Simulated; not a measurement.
## Contacts of CoSi2

Plane-wave PAW runs of the program at PBE, 420 eV, without spin–orbit coupling and spin-polarised for magnetic metals alone: periodic stacks cut from bulk faces, the metal strained to the host, one local minimum each, barriers from the potential line-up. The oxide layers are off stoichiometry: ceria is Ce4O10, with excess oxygen at its faces, and zirconia is Zr5O8, short of oxygen. PBE gaps are too small, so electron and hole barriers sum to less than measured.

```tsv
metal face	host face	atoms; faces of host | metal; metal's strain (%)	hole barrier (eV)	electron barrier (eV)
(1) CoSi2 (110)	BN-zb (110)	66; BN/BN | CoSi/CoSi; -4.4	?	?
(2) CoSi2 (110)	Si (110)	34; Si/Si | CoSi/CoSi; +2.1	0.34	0.26
(3) CoSi2 (111)	CeO2 (111)	23; O/O | Si/Si; +1.9	0.10	1.79
(4) CoSi2 (111)	ZrO2-c (111)	22; Zr/Zr | Si/Si; -4.6	?	?
```

Q: Complete the blanks.

A: 
- (1) CoSi2 (110), hole barrier (eV): 1.58
- (1) CoSi2 (110), electron barrier (eV): 2.89
- (4) CoSi2 (111), hole barrier (eV): 2.53
- (4) CoSi2 (111), electron barrier (eV): 0.79
